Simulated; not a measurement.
We consider NbN (P6₃/mmc, No. 194), described by r²SCAN (plane waves, PAW).

Input file:

Input:
```yaml
crystal:
  lattice:
    - [2.967, 0.0, 0.0]
    - [-1.4835, 2.569497, 0.0]
    - [0.0, 0.0, 5.538]
  atoms:
    - { symbol: N, position: [0.0, 0.0, 0.0] }
    - { symbol: N, position: [0.0, 0.0, 0.5] }
    - { symbol: Nb, position: [0.333333, 0.666667, 0.25] }
    - { symbol: Nb, position: [0.666667, 0.333333, 0.75] }
basis:
  ecutwfc: 560
  ecutrho_ratio: 4
  xc_grid: 3
kpoints:
  mp_grid: { grid: [24, 24, 10] }
hamiltonian:
  xc: r2scan
  dispersion: none
  pseudopotentials: { paw: { folder: ./paw }, kind: paw }
scf:
  occupations: { method: fermi_dirac, width: 0.05 }
  convergence: { dr2_threshold: 0.0000000004 }
output:
  forces: true
  stress: true
  eigenvalues: true
```

Output (set-up and result lines):

```
WARN the atoms were moved onto the symmetric positions of the space group found under crystal.symmetry.tolerance 1.0e-5 (fractional …
Crystal: 4 atoms, lattice volume = 42.220 Å³
Basis set: ecut = 560 eV, 1305 PW (Γ), exchange–correlation on 72×72×135 points (27 copies of the dense FFT grid, shifted against one another)
Bands: 22, of which v1, the nominal top of the filled ones, is band 18 counted from 1 (17 counted from 0)
Symmetry: 24 space group operations
Space group: P63/mmc (ITA 194), of the structure as read, at distance tolerance 3.5e-5 Å
k-points: 366 of 5760
Initial density: superposition of atomic densities (chi_scale 0.1, normalization cell, long waves kept (reshape's long-wave potential 0.00 eV rms))
Functional: x = r2scan, c = r2scan; τ floored in thin density (d = 2e-4 eV/Å³)
SCF iter   1: F=—  HF=-9903.196275 eV  |F-HF|=—  |Δ(HF+E_count)|=         —  Δρ=1.08e-1  dr2=6.25e0  dr2_τ=7.76e-1
SCF iter   2: F=—  HF=-9902.210228 eV  |F-HF|=—  |Δ(HF+E_count)|=   9.86e-1  Δρ=4.72e-2  dr2=7.29e-1  dr2_τ=1.76e-1
  ...
SCF iter   9: F=—  HF=-9902.181329 eV  |F-HF|=—  |Δ(HF+E_count)|=   2.11e-9  Δρ=1.17e-6  dr2=6.77e-10  dr2_τ=5.03e-11
SCF iter  10: F=-9902.181329 eV  HF=-9902.181329 eV  |F-HF|=1.82e-11  |Δ(HF+E_count)|=  3.26e-10  Δρ=2.21e-7  dr2=2.08e-11  dr2_τ=3.67e-13
SCF 1 converged in 10 iterations: F = -9902.181329 eV  dr2 = 2.08e-11
SCF converged after 10 iterations
Free energy (F): -9902.181329 eV
Internal energy: -9902.175606 eV  (E = F + TS)
E sigma→0 (E₀):  -9902.178467 eV
Fermi energy:    20.344346 eV
--- Forces (eV/Å), atoms counted from 1 ---
  atom   1  N     -0.00000000    -0.00000000    -0.00000000
  atom   2  N     -0.00000000    -0.00000000     0.00000000
  atom   3  Nb     0.00000000    -0.00000000     0.00000000
  atom   4  Nb     0.00000000     0.00000000     0.00000000
--- Stress (GPa, compression-positive) ---
        2.135321       0.000000       0.000000
       -0.000000       2.135321       0.000000
        0.000000       0.000000       5.536735
  P = ⅓ Tr σ = 3.2691 GPa (32.691 kbar)
```

The PAW data were made under PBE.

Note: the run has no spin polarisation, so it can have missed a magnetic state. Note: cell and atoms aren't relaxed at this level (pressure 3.3 GPa).
